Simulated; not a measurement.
Consider this model of alpha quartz, Si interstitial. The frame is taken from a snapshot of dynamics held at 450 K (mean kinetic temperature of the stretch 478 K), run with the CHGNet potential and a short-range wall. The name is that of the starting crystal, which the dynamics can distort; the cell is held at a set size, which can lie a per cent or two off the relaxed lattice, and any defect was built in by hand and is neutral. The stretch lasted under a few ps.

```xyz
73
Lattice="9.9665 0.0000 0.0000 0.0000 8.6312 0.0000 0.0000 0.0000 10.9359" Properties=species:S:1:pos:R:3 pbc="T T T"
Si     3.7417     2.2666     1.8635
Si     1.1413     2.2469     0.0647
Si     2.5863     8.5071     3.6480
O      0.2104     1.7901     1.2359
O      0.7431     3.3557     4.7521
O      3.3158     0.9538     2.6604
O      2.6000     2.7782     0.7584
O      1.9578     0.9188     4.7694
O      3.7148     3.6313     2.8454
Si     1.4472     6.3601     1.8051
Si     3.7109     6.4372    10.7901
Si     4.8880     4.1580     3.7676
O      2.5758     5.7752     0.8966
O      3.5324     7.4270     4.3564
O      1.2609     5.0892     2.8647
O      0.0760     6.5679     0.9421
O      4.2657     4.8953     5.1274
O      1.5771     7.7960     2.6314
Si     3.6349     2.1151     7.3647
Si     1.2802     2.1415     5.6051
Si     2.2831     0.0236     9.1928
O      0.0251     1.4329     6.4624
O      0.7671     3.5274    10.1156
O      3.3202     0.6855     8.1618
O      2.4284     2.7300     6.6189
O      1.2021     1.1155     9.8320
O      4.1370     3.2637     8.3121
Si     1.4704     6.4474     7.3705
Si     4.0622     6.4606     5.6707
Si     4.9195     4.4593     9.0309
O      2.9791     6.4214     6.8174
O      3.1871     8.0084    10.4329
O      1.0544     5.0250     8.0519
O      0.5289     6.9549     6.0935
O      3.8052     5.5031     9.4470
O      1.3996     7.5158     8.6172
Si     8.8336     2.3293     1.8588
Si     6.3437     2.5820    10.8897
Si     7.5292     8.4818     3.3786
O      5.1794     2.1046     1.0267
O      5.9336     2.8185     4.1425
O      8.3904     1.0094     2.6471
O      7.6903     2.6756     0.7430
O      6.4057     0.4508     4.5167
O      9.0943     3.5999     2.7185
Si     6.2616     6.2534     1.6911
Si     8.6894     6.4384     0.0232
Si     0.1313     4.3416     3.6880
O      7.4959     5.6123     0.8815
O      8.6638     7.6640     4.2732
O      5.7891     5.2203     2.9275
O      5.1221     6.4659     0.5677
O      9.1253     5.2940     4.6814
O      6.5876     7.5660     2.4213
Si     8.7561     2.0505     7.2442
Si     6.1149     1.7229     5.3959
Si     7.3608     0.1127     9.3635
O      4.7366     1.7172     6.1700
O      5.8582     3.9857    10.2832
O      8.4226     0.7570     8.2374
O      7.4935     2.3343     6.1791
O      6.3565     1.3395     9.8195
O      9.0683     3.3680     8.0622
Si     6.4822     6.5232     7.5523
Si     9.0185     6.7148     5.5218
Si     9.9596     4.4005     9.0074
O      7.9701     6.6505     6.8324
O      8.1738     8.0217    10.5980
O      6.1229     4.9700     7.9585
O      5.4202     7.0566     6.4030
O      9.0185     5.6588     9.5855
O      6.5353     7.4588     8.8365
Si     7.2749     4.4025     5.2752
```

Computed with PBE, scalar-relativistic without spin-orbit coupling (plane waves to 420 eV, PAW). Sampling: a 2×2×2 Γ-centred mesh; Fermi-Dirac width 0.01 eV; collinear spin, started from moments on atoms next to the defect (it ended at a net 2.0 μB; no other start was tried, so the spin state can be metastable).

Q: What static pressure (without the ions' kinetic part) does the frame have on this sampling and cutoff?

A: 3.08 GPa

Q: List the forces that the calculation returns.

A: 
| atom | Fx | Fy | Fz |
|---|---|---|---|
| Si1 | 0.16 | 1.68 | -1.72 |
| Si2 | 3.89 | 0.72 | -1.07 |
| Si3 | 0.26 | 2.20 | 0.66 |
| O4 | 0.40 | -0.50 | -0.10 |
| O5 | 0.81 | -0.54 | 0.20 |
| O6 | 0.91 | -0.44 | -0.07 |
| O7 | -0.81 | -1.75 | -0.40 |
| O8 | -0.44 | -0.51 | -0.21 |
| O9 | -0.51 | -1.76 | -0.77 |
| Si10 | -2.60 | 0.32 | 1.71 |
| Si11 | -1.97 | 1.47 | 0.18 |
| Si12 | 2.54 | 0.30 | 1.62 |
| O13 | 2.54 | 0.57 | -2.01 |
| O14 | 1.07 | -1.24 | 1.60 |
| O15 | 0.14 | 1.33 | -0.23 |
| O16 | -0.60 | -0.06 | -0.24 |
| O17 | -0.37 | 0.70 | -0.43 |
| O18 | -0.52 | -1.69 | -0.74 |
| Si19 | 2.42 | -2.69 | -0.12 |
| Si20 | 0.04 | -2.00 | 0.80 |
| Si21 | 0.69 | 1.82 | 2.85 |
| O22 | 2.26 | 0.60 | -1.56 |
| O23 | -1.08 | 1.46 | 0.24 |
| O24 | 0.35 | 1.38 | -0.97 |
| O25 | -3.06 | 0.57 | -1.51 |
| O26 | 1.22 | -0.95 | 0.00 |
| O27 | 0.57 | 0.16 | 1.00 |
| Si28 | -0.73 | 0.56 | -0.04 |
| Si29 | 1.45 | 0.09 | -2.12 |
| Si30 | 2.78 | -0.86 | -1.28 |
| O31 | -1.13 | -0.24 | 0.78 |
| O32 | 0.41 | -1.43 | -0.07 |
| O33 | 1.69 | 1.48 | -2.06 |
| O34 | 1.26 | -0.12 | 1.31 |
| O35 | -0.80 | 1.35 | 0.88 |
| O36 | -1.40 | -2.02 | -1.91 |
| Si37 | -2.46 | -1.37 | -0.83 |
| Si38 | -2.66 | -1.57 | 0.73 |
| Si39 | -0.58 | 0.76 | 2.43 |
| O40 | -1.07 | 0.07 | 1.08 |
| O41 | -1.87 | 1.23 | 0.10 |
| O42 | -1.23 | -0.96 | 0.97 |
| O43 | 2.18 | 0.36 | 0.64 |
| O44 | 1.64 | -2.36 | -1.58 |
| O45 | -0.49 | 0.94 | 0.06 |
| Si46 | -1.57 | -3.92 | 0.40 |
| Si47 | -0.47 | 1.24 | 0.83 |
| Si48 | -1.14 | 1.53 | 1.42 |
| O49 | 2.01 | 0.93 | -0.79 |
| O50 | -0.93 | 1.24 | -0.59 |
| O51 | 0.07 | 0.84 | -1.88 |
| O52 | 0.09 | 0.52 | 0.34 |
| O53 | 0.86 | 0.01 | -0.51 |
| O54 | 1.49 | 3.39 | 1.38 |
| Si55 | -1.96 | -1.58 | 0.60 |
| Si56 | 1.17 | 1.73 | -0.95 |
| Si57 | 1.32 | 1.01 | -0.20 |
| O58 | -0.95 | -0.17 | 1.85 |
| O59 | -0.41 | -0.07 | -0.44 |
| O60 | -1.27 | -0.08 | 0.79 |
| O61 | -1.13 | -1.60 | 0.61 |
| O62 | 0.67 | -0.41 | -0.35 |
| O63 | 0.21 | 1.44 | 1.24 |
| Si64 | 0.52 | -1.25 | -2.84 |
| Si65 | -1.46 | -0.65 | 0.65 |
| Si66 | -2.34 | -0.97 | 0.62 |
| O67 | 1.16 | 0.52 | -0.93 |
| O68 | 0.65 | -0.95 | 0.56 |
| O69 | -1.40 | 0.75 | 1.04 |
| O70 | -0.84 | -0.11 | -0.18 |
| O71 | 0.50 | -1.45 | -0.33 |
| O72 | -0.99 | 0.57 | 0.04 |
| Si73 | 0.82 | 0.44 | -0.23 |
(forces in eV/Å)
